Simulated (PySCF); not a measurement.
PySCF 2.14.0, PBE0/def2-svp: Al(H)(Me)2(HOMe) (CO.[CH3][AlH][CH3]), 16 atoms. The geometry is a generated start, not checked to be a minimum at this level.

```
Quantity                                  Result
-------------------  ---------------------------
task                                      energy
method                                      pbe0
basis                                   def2-svp
two-electron scheme  exact four-centre integrals
mf.init_guess                    minao (default)
mf.DIIS                          CDIIS (default)
mf.diis_space                        8 (default)
mf.grids.level                       3 (default)
basis functions                              129
grid points                               183504
```

```xyz
16

Al     0.6453    -0.6409     0.3588
H      1.8536    -1.1970    -0.4900
C      1.2331     0.6037     1.8276
H      1.3941     1.6606     1.5795
H      2.1913     0.2496     2.2254
H      0.5512     0.6023     2.6847
C     -1.0075    -1.7630     0.5051
H     -1.9408    -1.2132     0.6761
H     -0.9211    -2.4584     1.3479
H     -1.1809    -2.3923    -0.3765
C     -0.8104     1.1369    -1.8784
O      0.1929     0.5987    -1.0346
H     -1.1028     2.1347    -1.5506
H     -1.6664     0.4726    -1.8013
H     -0.4760     1.1716    -2.9164
H      1.0445     1.0340    -1.1573
```
Charge 0, spin multiplicity 1.

The reference run uses exact four-centre integrals. Each setting ran once; only counts and results are compared.

Settings tried, all else as in the reference:
- mol.max_memory = 200 MB, mf.direct_scf_tol = 1e-09
- mol.max_memory = 200 MB, mf.direct_scf_tol = 1e-07, mf.conv_tol = 1e-06 Hartree
- mol.max_memory = 200 MB, mf.direct_scf_tol = 1e-08, mf.conv_tol = 1e-06 Hartree
- mol.max_memory = 200 MB, mf.direct_scf_tol = 1e-10

Problem. Which of these stay within 1.0 meV/atom in energy of the reference run?

Solution. Within it: mol.max_memory = 200 MB, mf.direct_scf_tol = 1e-10; mol.max_memory = 200 MB, mf.direct_scf_tol = 1e-08, mf.conv_tol = 1e-06 Hartree; mol.max_memory = 200 MB, mf.direct_scf_tol = 1e-09; mol.max_memory = 200 MB, mf.direct_scf_tol = 1e-07, mf.conv_tol = 1e-06 Hartree. No setting lies outside.

```csv
setting,energy against the reference
"mol.max_memory = 200 MB, mf.direct_scf_tol = 1e-10",under 0.001 meV/atom
"mol.max_memory = 200 MB, mf.direct_scf_tol = 1e-08, mf.conv_tol = 1e-06 Hartree",under 0.001 meV/atom
"mol.max_memory = 200 MB, mf.direct_scf_tol = 1e-09",−0.0016 meV/atom
"mol.max_memory = 200 MB, mf.direct_scf_tol = 1e-07, mf.conv_tol = 1e-06 Hartree",−0.015 meV/atom
```

Total energies are compared; such shifts often cancel in part in energy differences. The small max_memory forces a direct SCF, where direct_scf_tol acts; the reference holds its integrals in memory. Also tried and not ranked: mol.max_memory = 200 MB, mf.direct_scf_tol = 1e-08 (ended without SCF convergence in 50 cycles); mol.max_memory = 200 MB, mf.direct_scf_tol = 1e-11 (same energy as a listed run); mol.max_memory = 200 MB, mf.direct_scf_tol = 1e-12 (same energy as a listed run); mol.max_memory = 200 MB (same energy as a listed run); mol.max_memory = 200 MB, mf.direct_scf_tol = 1e-06, mf.conv_tol = 1e-06 Hartree (ended without SCF convergence in 50 cycles). The tolerance is a choice made for this comparison.
